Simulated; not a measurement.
Consider LiCl in the rock salt structure (space group Fm-3m, No. 225; a = 5.064 Å). Axes: x, y, z lie along the cube axes.

All numbers come from PBEsol (plane waves to 420 eV, PAW, without spin-orbit coupling).

One thing is altered: a pure shear with ε_xy = ε_yx = 0.0143; the atoms relax in the strained cell.

Problem. What does the calculation give for the energy relative to the base and stress after the change?

Solution. The energy increases by 1.1 meV/atom; the stress (xx, yy, zz, yz, xz, xy; compression positive) is (0.03, 0.03, -0.01, 0.00, 0.00, -0.73) GPa.

No phonon test of stability was made.

The program is a code for electronic structure.
